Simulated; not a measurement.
A 72-atom cell of Mo on the Si site in alpha quartz, charge 0, off equilibrium (a step of a relaxation). All values below come from PBE, PAW (plane waves to 420 eV). 2×2×2 Γ-centred k-points, spin-polarised from a moment of 2 μB. The relaxation began from the geometry relaxed at the charge before, with small random moves.

```
72
Lattice="10.042 0.000 0.000 -5.021 8.697 0.000 0.000 0.000 11.019" Properties=species:S:1:pos:R:3 pbc="T T T"
Mo    -1.147     1.986     1.841
Si     2.416     0.089     3.639
Si     1.508     2.295    -0.051
O     -1.188     3.255     3.256
O      0.601     1.696     1.155
O      1.446     1.219     4.305
O      0.843     3.762     4.922
O      3.398     0.725     2.502
O      2.988     2.585     0.565
Si    -1.166     2.025     7.349
Si     2.476     0.011     9.123
Si     1.324     2.319     5.507
O     -1.056     3.158     8.518
O      0.282     1.775     6.644
O      1.583     1.196     9.773
O      0.865     3.660    10.345
O      3.449     0.672     8.000
O      2.789     2.522     6.176
Si    -3.734     6.484     1.843
Si    -0.144     4.386     3.774
Si    -1.212     6.604    -0.005
O     -3.555     7.657     2.956
O     -2.315     6.194     1.109
O     -1.017     5.605     4.383
O     -1.686     8.118     4.823
O      0.759     4.933     2.518
O      0.218     6.859     0.726
Si    -3.722     6.453     7.348
Si    -0.134     4.296     9.221
Si    -1.197     6.735     5.528
O     -3.564     7.641     8.448
O     -2.294     6.206     6.612
O     -1.098     5.396     9.929
O     -1.631     7.981    10.255
O      0.745     5.016     8.058
O      0.239     6.961     6.267
Si     3.951     2.086     1.790
Si     7.311    -0.152     3.744
Si     6.338     2.295    -0.111
O      4.019     3.243     2.936
O      5.427     1.792     1.157
O      6.445     1.087     4.354
O      5.919     3.657     4.779
O      8.332     0.338     2.577
O      7.853     2.616     0.379
Si     3.861     2.090     7.312
Si     7.382    -0.002     9.175
Si     6.383     2.269     5.482
O      3.907     3.287     8.419
O      5.315     1.851     6.636
O      6.362     1.128     9.763
O      5.718     3.665    10.307
O      8.369     0.642     8.052
O      7.822     2.500     6.203
Si     1.255     6.338     1.868
Si     4.936     4.355     3.682
Si     3.760     6.651     0.034
O      1.302     7.438     3.081
O      2.710     6.127     1.171
O      3.946     5.405     4.434
O      3.167     7.912     4.953
O      5.855     5.116     2.583
O      5.208     6.922     0.723
Si     1.287     6.380     7.376
Si     4.832     4.399     9.169
Si     3.772     6.545     5.578
O      1.458     7.527     8.512
O      2.723     6.013     6.705
O      3.886     5.522     9.875
O      3.251     8.053    10.382
O      5.841     5.087     8.087
O      5.206     6.899     6.251
```

Which atoms (counted from 1) feel the largest forces, and how much energy is released by the end of this relaxation?


| atom | Fx | Fy | Fz | size (eV/Å) |
|---|---|---|---|---|
| Si39 | -0.30 | -0.05 | -0.20 | 0.36 |
| Si20 | 0.19 | 0.27 | 0.14 | 0.36 |
| O26 | -0.07 | -0.26 | 0.06 | 0.28 |
| Si55 | -0.04 | 0.27 | 0.00 | 0.27 |
| Si12 | 0.11 | -0.08 | 0.24 | 0.27 |
| Si3 | 0.05 | 0.08 | -0.25 | 0.27 |
Relaxation lowers the energy by 0.028 eV.
